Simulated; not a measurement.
Consider InAgTe$_{2}$ in the chalcopyrite structure (space group I-42d, No. 122; a = 6.432 Å, c = 12.766 Å).

Structures relaxed with PBEsol/PAW, no SOC.

Base:

Simulated powder pattern, Cu Kα1, λ = 1.54056 Å (kinematic, ideal powder, no thermal factors, no anomalous dispersion; the 14 strongest lines at most, above 2 %, up to 2θ = 90°):

```json
[
 {"2θ (°)": "24.01", "I/Imax (%)": "100", "hkl": "(112)"},
 {"2θ (°)": "39.60", "I/Imax (%)": "26", "hkl": "(220)"},
 {"2θ (°)": "39.76", "I/Imax (%)": "52", "hkl": "(204)"},
 {"2θ (°)": "46.84", "I/Imax (%)": "32", "hkl": "(312)"},
 {"2θ (°)": "47.12", "I/Imax (%)": "16", "hkl": "(116)"},
 {"2θ (°)": "57.24", "I/Imax (%)": "8.7", "hkl": "(400)"},
 {"2θ (°)": "57.73", "I/Imax (%)": "4.3", "hkl": "(008)"},
 {"2θ (°)": "62.96", "I/Imax (%)": "6.4", "hkl": "(332)"},
 {"2θ (°)": "63.19", "I/Imax (%)": "13", "hkl": "(316)"},
 {"2θ (°)": "71.95", "I/Imax (%)": "17", "hkl": "(424)"},
 {"2θ (°)": "72.27", "I/Imax (%)": "8.6", "hkl": "(228)"},
 {"2θ (°)": "76.99", "I/Imax (%)": "7.1", "hkl": "(512)"},
 {"2θ (°)": "77.20", "I/Imax (%)": "3.5", "hkl": "(336)"},
 {"2θ (°)": "85.70", "I/Imax (%)": "5.5", "hkl": "(408)"}
]
```

Modification: the cell is scaled by 0.9925 in all directions; the atoms relax in the strained cell.

After the change:

Simulated powder pattern, Cu Kα1, λ = 1.54056 Å (kinematic, ideal powder, no thermal factors, no anomalous dispersion; the 14 strongest lines at most, above 2 %, up to 2θ = 90°):

| 2θ (°) | I/Imax (%) | hkl |
|---|---|---|
| 24.19 | 100 | (112) |
| 39.91 | 26 | (220) |
| 40.07 | 52 | (204) |
| 47.22 | 32 | (312) |
| 47.50 | 16 | (116) |
| 57.72 | 8.6 | (400) |
| 58.20 | 4.2 | (008) |
| 63.49 | 6.4 | (332) |
| 63.72 | 13 | (316) |
| 72.58 | 17 | (424) |
| 72.91 | 8.5 | (228) |
| 77.68 | 7.0 | (512) |
| 78.31 | 3.5 | (1 1 10) |
| 86.50 | 5.5 | (408) |

The indices refer to the base's conventional cell; one index is shown for lines that coincide.

No phonon test of stability was made.
